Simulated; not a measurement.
The structure below was relaxed with PBEsol (PAW, without spin-orbit coupling).

```yaml
crystal:
  lattice:
    - [4.49241, 0.00000, 0.00000]
    - [0.00000, 10.99329, 0.00000]
    - [0.00000, 0.00000, 3.44740]
  atoms:
    - { symbol: P, position: [0.60281, 0.35105, 0.00000] }
    - { symbol: P, position: [0.39719, 0.64895, 0.00000] }
    - { symbol: P, position: [0.10281, 0.14895, 0.50000] }
    - { symbol: P, position: [0.89719, 0.85105, 0.50000] }
    - { symbol: S, position: [0.50000, 0.50000, 0.50000] }
    - { symbol: S, position: [0.00000, 0.00000, 0.00000] }
    - { symbol: O, position: [0.82071, 0.22464, 0.50000] }
    - { symbol: O, position: [0.17929, 0.77536, 0.50000] }
    - { symbol: O, position: [0.32071, 0.27536, 0.00000] }
    - { symbol: O, position: [0.67929, 0.72464, 0.00000] }
```

### Question
Find the space group and the Wyckoff positions.

### Answer
Space group Pnnm (No. 58); a = 4.492 Å, b = 10.993 Å, c = 3.447 Å, α = 90.00°, β = 90.00°, γ = 90.00°

| atom | site | symmetry | x | y | z |
|---|---|---|---|---|---|
| P | 4g | ..m | 0.1028 | 0.1489 | 0.5000 |
| S | 2a | ..2/m | 0.0000 | 0.0000 | 0.0000 |
| O | 4g | ..m | 0.3207 | 0.2754 | 0.0000 |

### Question
Describe the coordination.

### Answer
The crystal has 10 atoms in its conventional cell. Lattice parameters: a = 4.4924 Å, b = 10.9933 Å, c = 3.4474 Å, α = 90.00°, β = 90.00°, γ = 90.00°. P has 1 O at 1.516 Å and 2 S at 2.422 Å (trigonal pyramidal). S is coordinated by 4 P at 2.422 Å (square planar). O sees 1 P at 1.516 Å. (Neighbours: up to the widest gap in distance over summed covalent radii, below 1.35, at either atom.)

No phonon test of stability was made. The cell was made from Bi2SO2 by this change: Bi → P; the result is a hypothetical phase, not in the database extracts checked. P2SO2 changed shape or symmetry markedly on relaxing and may have left the parent's structure type.
